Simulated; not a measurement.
**(InAs)7/(InSb)7 zinc blende (110) superlattice on InSb (the substrate's cell is 0.3 % off cubic on its mesh, so the two in-plane strains differ)**

A (110) superlattice of 7 layers of InAs and 7 of InSb (both in the zinc blende type), in-plane lattice that of InSb; the cell holds In14As7Sb7; the substrate's cell, relaxed on its own mesh, departs from cubic by 0.3 %.

Levels used, each named beside its values: PBE (plane waves to 420 eV, PAW); r2SCAN (plane waves to 500 eV, PAW); HSE06 (plane waves to 420 eV, PAW); HSE06 with spin-orbit coupling (plane waves to 420 eV, PAW). Geometries and values that name no level are of the first. Values not marked SOC have no spin–orbit coupling. Its k-point mesh 7×5×1, Fermi–Dirac width 0.01 eV. HSE06 ran on meshes of its own (4×3×1); its edges and gaps are taken over the mesh and over extra points off it, mostly where PBE has its edges. Hybrids on so coarse a mesh can open a small false gap, so their gaps here don't settle whether the superlattice is a semiconductor or a semimetal.

- period: 31.20 Å
- in-plane lattice vector: 4.696 Å
- strain of bulk InAs held on this lattice, in plane and along the normal: +7.35 and +7.08 %, then -3.43 %
- PBE gap of the superlattice over the mesh and listed points off it: under 0.05 eV
- HSE06 gap of the superlattice over the mesh and listed points off it: 0.05 eV
- r2SCAN gap of the superlattice over the mesh and listed points off it: under 0.05 eV
- HSE06+SOC gap of the superlattice over the mesh and listed points off it: 0.06 eV

```xyz
28
Lattice="4.6965 0.0000 0.0000 0.0000 6.6248 0.0000 0.0000 0.0000 31.2035" Properties=species:S:1:pos:R:3 pbc="T T T"
In     0.0000     0.1135    -0.0016
As     2.3482     1.6456    -0.0294
In     2.3482     3.4080     2.0585
As     0.0000     4.9799     2.0717
In     0.0000     0.0849     4.1810
As     2.3482     1.6710     4.1682
In     2.3482     3.3931     6.2867
As     0.0000     4.9800     6.2867
In     0.0000     0.0849     8.3924
As     2.3482     1.6710     8.4053
In     2.3482     3.4080    10.5150
As     0.0000     4.9799    10.5017
In     0.0000     0.1135    12.5750
As     2.3482     1.6456    12.6029
In     2.3482     3.2423    14.7881
Sb     0.0000     4.9353    14.8391
In     0.0000    -0.0566    17.2002
Sb     2.3482     1.6110    17.1734
In     2.3482     3.2595    19.5300
Sb     0.0000     4.9173    19.5470
In     0.0000    -0.0465    21.8885
Sb     2.3482     1.6098    21.8885
In     2.3482     3.2595    24.2470
Sb     0.0000     4.9173    24.2300
In     0.0000    -0.0566    26.5768
Sb     2.3482     1.6110    26.6036
In     2.3482     3.2423    28.9889
Sb     0.0000     4.9353    28.9379
```
